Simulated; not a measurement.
**Point defect Mg vacancy + F on the O site + F on the O site in rock-salt MgO**

Computed with PBE, PAW (plane waves to 420 eV). The supercell holds 64 host sites (2×2×2 repeats of a cell of 8 atoms), with a 2×2×2 shifted k-point sampling for the final energies. Sites at the start: the Mg site; O 2.13 Å away; O 2.13 Å away. These values are not converged in cell size to better than tenths of an eV. The semilocal functional narrows the gap, so deep levels can fall outside it. Spin–orbit coupling is left out. Each state is the lowest found from its start.

Formation energies E_f are those of the neutral cell. Chemical conditions: Mg-rich (Δμ(Mg) = 0.00 eV, Δμ(O) = -5.37 eV, Δμ(F) = -5.28 eV, bounded by rutile-type MgF2; only phases computed here count, gases as isolated molecules at 0 K); O-rich (Δμ(Mg) = -5.37 eV, Δμ(O) = 0.00 eV, Δμ(F) = -2.60 eV, bounded by rutile-type MgF2; only phases computed here count, gases as isolated molecules at 0 K). Reference phases: F: F2 molecule in a box, Mg: hcp Mg, O: O2 molecule in a box.

The name describes the start; the neighbours show where the atoms ended.

```csv
charge,moment (μB),point group,largest move off a lattice site (Å),neighbours of the last F atom of the defect at the end (Å),"E_f, Mg-rich (eV)","E_f, O-rich (eV)",above the lowest spin state (eV)
0,0.0,C2v,0.12,"Mg 2.09, Mg 2.16, Mg 2.20, Mg 2.20, Mg 2.23",1.84,1.85,0.00
0,not spin-polarised,C2v,0.12,"Mg 2.09, Mg 2.16, Mg 2.20, Mg 2.20, Mg 2.23",1.84,1.85,0.00
```

Point groups are those of the whole cell at tolerances of 0.03 and 0.1 Å ("near" where only the looser one holds); none is given for unsettled states.

Starting moments that weren't kept: charge 0 began with 2 μB and ended with 0.0.

All states together cost roughly 20 core-minutes.
